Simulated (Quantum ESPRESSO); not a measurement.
Quantum ESPRESSO run on N2 (Pa-3, 8 atoms in the cell): self-consistent single point

Level of theory: revPBE, PseudoDojo standard norm-conserving (PBE) pseudopotentials (plane waves; Quantum ESPRESSO).

Input:

```fortran
&CONTROL
 calculation = 'scf',
 prefix = 'n2',
 outdir = './tmp/',
 pseudo_dir = './',
 verbosity = 'high',
 tprnfor = .true.,
 tstress = .true.,
/
&SYSTEM
 ibrav = 0,
 nat = 8,
 ntyp = 1,
 ecutwfc = 85,
 occupations = 'fixed',
 nbnd = 22,
 input_dft = 'revpbe',
/
&ELECTRONS
 conv_thr = 1e-10,
 mixing_beta = 0.7,
/
ATOMIC_SPECIES
N     14.0070  N.upf
ATOMIC_POSITIONS {alat}
N     0.0574000000    0.0574000000    0.0574000000
N     0.9426000000    0.9426000000    0.9426000000
N     0.4426000000    0.9426000000    0.5574000000
N     0.5574000000    0.0574000000    0.4426000000
N     0.5574000000    0.4426000000    0.9426000000
N     0.4426000000    0.5574000000    0.0574000000
N     0.9426000000    0.5574000000    0.4426000000
N     0.0574000000    0.4426000000    0.5574000000
K_POINTS {automatic}
5 5 5  1 1 1
CELL_PARAMETERS {angstrom}
   5.4821170000     0.0000000000     0.0000000000
   0.0000000000     5.4821170000     0.0000000000
   0.0000000000     0.0000000000     5.4821170000
```

The program printed (abridged):

```
     Message from routine setup:
     using ibrav=0 with symmetry is DISCOURAGED, use correct ibrav instead
     G-vector sticks info
     --------------------
     sticks:   dense  smooth     PW     G-vecs:    dense   smooth      PW
     Sum        2893    2893    805               117617   117617   17365

     bravais-lattice index     =            0
     lattice parameter (alat)  =      10.3597  a.u.
     unit-cell volume          =    1111.8380 (a.u.)^3
     number of atoms/cell      =            8
     number of atomic types    =            1
     number of electrons       =        40.00
     number of Kohn-Sham states=           22
     kinetic-energy cutoff     =      85.0000  Ry
     charge density cutoff     =     340.0000  Ry
     scf convergence threshold =      1.0E-10
     mixing beta               =       0.7000
     number of iterations used =            8  plain     mixing
     Exchange-correlation= REVPBE
                           (   1   4   4   4   0   0   0)

     crystal axes: (cart. coord. in units of alat)
               a(1) = (   1.000000   0.000000   0.000000 )
               a(2) = (   0.000000   1.000000   0.000000 )
               a(3) = (   0.000000   0.000000   1.000000 )

     reciprocal axes: (cart. coord. in units 2 pi/alat)
               b(1) = (  1.000000  0.000000  0.000000 )
               b(2) = (  0.000000  1.000000  0.000000 )
               b(3) = (  0.000000  0.000000  1.000000 )

     ./N.upf
     Pseudo is Norm-conserving + core correction, Zval =  5.0
     Using radial grid of 1058 points,  4 beta functions with:

     atomic species   valence    mass     pseudopotential
     N                 5.00    14.00700     N ( 1.00)

     24 Sym. Ops., with inversion, found (18 have fractional translation)

   Cartesian axes

     site n.     atom                  positions (alat units)
         1        N      tau(   1) = (   0.0574000   0.0574000   0.0574000  )
         2        N      tau(   2) = (   0.9426000   0.9426000   0.9426000  )
         3        N      tau(   3) = (   0.4426000   0.9426000   0.5574000  )
         4        N      tau(   4) = (   0.5574000   0.0574000   0.4426000  )
         5        N      tau(   5) = (   0.5574000   0.4426000   0.9426000  )
         6        N      tau(   6) = (   0.4426000   0.5574000   0.0574000  )
         7        N      tau(   7) = (   0.9426000   0.5574000   0.4426000  )
         8        N      tau(   8) = (   0.0574000   0.4426000   0.5574000  )

   Crystallographic axes

     site n.     atom                  positions (cryst. coord.)
         1        N      tau(   1) = (  0.0574000  0.0574000  0.0574000  )
         2        N      tau(   2) = (  0.9426000  0.9426000  0.9426000  )
         3        N      tau(   3) = (  0.4426000  0.9426000  0.5574000  )
         4        N      tau(   4) = (  0.5574000  0.0574000  0.4426000  )
         5        N      tau(   5) = (  0.5574000  0.4426000  0.9426000  )
         6        N      tau(   6) = (  0.4426000  0.5574000  0.0574000  )
         7        N      tau(   7) = (  0.9426000  0.5574000  0.4426000  )
         8        N      tau(   8) = (  0.0574000  0.4426000  0.5574000  )

     number of k points=    11
                       cart. coord. in units 2pi/alat
        k(    1) = (   0.1000000   0.1000000   0.1000000), wk =   0.1280000
        k(    2) = (   0.1000000   0.1000000   0.3000000), wk =   0.3840000
        k(    3) = (   0.1000000   0.1000000  -0.5000000), wk =   0.1920000
   [... 8 lines left out ...]

     Dense  grid:   117617 G-vectors     FFT dimensions: (  64,  64,  64)

     Initial potential from superposition of free atoms

     starting charge      39.9999, renormalised to      40.0000

     Self-consistent Calculation

     iteration #  1     ecut=    85.00 Ry     beta= 0.70
     Davidson diagonalization with overlap

---- Real-time Memory Report at c_bands before calling an iterative solver
           162 MiB given to the printing process from OS
           126 MiB allocation reported by mallinfo(arena+hblkhd)
------------------
     ethr =  1.00E-02,  avg # of iterations =  2.0

     total energy              =    -166.07329012 Ry
     estimated scf accuracy    <       0.59202371 Ry

     iteration #  2     ecut=    85.00 Ry     beta= 0.70
     Davidson diagonalization with overlap

---- Real-time Memory Report at c_bands before calling an iterative solver
           191 MiB given to the printing process from OS
           166 MiB allocation reported by mallinfo(arena+hblkhd)
------------------
     ethr =  1.48E-03,  avg # of iterations =  2.0

     total energy              =    -166.15591032 Ry
     estimated scf accuracy    <       0.01872226 Ry

     iteration #  3     ecut=    85.00 Ry     beta= 0.70
     Davidson diagonalization with overlap

---- Real-time Memory Report at c_bands before calling an iterative solver
           194 MiB given to the printing process from OS
           170 MiB allocation reported by mallinfo(arena+hblkhd)
------------------
     ethr =  4.68E-05,  avg # of iterations =  2.0

     total energy              =    -166.15817564 Ry
     estimated scf accuracy    <       0.00073277 Ry

   [... 4 blocks of this kind left out ...]

     iteration #  8     ecut=    85.00 Ry     beta= 0.70
     Davidson diagonalization with overlap

---- Real-time Memory Report at c_bands before calling an iterative solver
           211 MiB given to the printing process from OS
           188 MiB allocation reported by mallinfo(arena+hblkhd)
------------------
     ethr =  2.41E-11,  avg # of iterations =  4.4

     total energy              =    -166.15840446 Ry
     estimated scf accuracy    <          2.4E-10 Ry

     iteration #  9     ecut=    85.00 Ry     beta= 0.70
     Davidson diagonalization with overlap

---- Real-time Memory Report at c_bands before calling an iterative solver
           215 MiB given to the printing process from OS
           191 MiB allocation reported by mallinfo(arena+hblkhd)
------------------
     ethr =  5.92E-13,  avg # of iterations =  5.4

     End of self-consistent calculation

          k = 0.1000 0.1000 0.1000 ( 14711 PWs)   bands (ev):

   -23.5994 -23.5356 -23.5356 -23.5356  -8.5733  -8.5733  -8.5648  -8.3768
    -6.9500  -6.8979  -6.8979  -6.7164  -6.7164  -6.6412  -6.5179  -6.5179
    -5.9142  -5.1079  -5.1079  -5.0982   2.4672   2.4890

     occupation numbers
     1.0000   1.0000   1.0000   1.0000   1.0000   1.0000   1.0000   1.0000
     1.0000   1.0000   1.0000   1.0000   1.0000   1.0000   1.0000   1.0000
     1.0000   1.0000   1.0000   1.0000   0.0000   0.0000

          k = 0.1000 0.1000 0.3000 ( 14731 PWs)   bands (ev):

   -23.5872 -23.5478 -23.5355 -23.5355  -8.5658  -8.5574  -8.5323  -8.4142
    -6.9903  -6.9302  -6.8561  -6.7649  -6.7303  -6.6874  -6.5633  -6.5503
    -5.6635  -5.1974  -5.0979  -5.0873   2.5995   2.6385

     occupation numbers
     1.0000   1.0000   1.0000   1.0000   1.0000   1.0000   1.0000   1.0000
     1.0000   1.0000   1.0000   1.0000   1.0000   1.0000   1.0000   1.0000
     1.0000   1.0000   1.0000   1.0000   0.0000   0.0000

   [... 9 blocks of this kind left out ...]

     highest occupied, lowest unoccupied level (ev):    -5.0854    2.4672

!    total energy              =    -166.15840446 Ry
     estimated scf accuracy    <          8.2E-12 Ry

     The total energy is the sum of the following terms:
     one-electron contribution =    -111.39761831 Ry
     hartree contribution      =      67.01051974 Ry
     xc contribution           =     -47.83105096 Ry
     ewald contribution        =     -73.94025495 Ry

     convergence has been achieved in   9 iterations

     Forces acting on atoms (cartesian axes, Ry/au):

     atom    1 type  1   force =     0.03815878    0.03815878    0.03815878
     atom    2 type  1   force =    -0.03815878   -0.03815878   -0.03815878
     atom    3 type  1   force =    -0.03815878   -0.03815878    0.03815878
     atom    4 type  1   force =     0.03815878    0.03815878   -0.03815878
     atom    5 type  1   force =     0.03815878   -0.03815878   -0.03815878
     atom    6 type  1   force =    -0.03815878    0.03815878    0.03815878
     atom    7 type  1   force =    -0.03815878    0.03815878   -0.03815878
     atom    8 type  1   force =     0.03815878   -0.03815878    0.03815878

     Total force =     0.186939     Total SCF correction =     0.000005

          total   stress  (Ry/bohr**3)                   (kbar)     P=       42.66
   0.00029001   0.00000000   0.00000000           42.66        0.00        0.00
   0.00000000   0.00029001   0.00000000            0.00       42.66        0.00
   0.00000000   0.00000000   0.00029001            0.00        0.00       42.66

   JOB DONE.
```

The run converged in 9 iterations.

The starting cell comes from a database of computed structures (which also holds hypothetical and non-ambient phases and stackings), without a prior relaxation at this level. Its lattice was rescaled by a random factor within 2.5 % of one. With a pressure of about 4 GPa the cell is away from its equilibrium volume at this level. Forces in this geometry exceed 1 eV/Å. The shifted mesh does not hold Γ, so a gap read on it misses any band edge there.

Cost on one core of a shared machine: roughly 40 s.
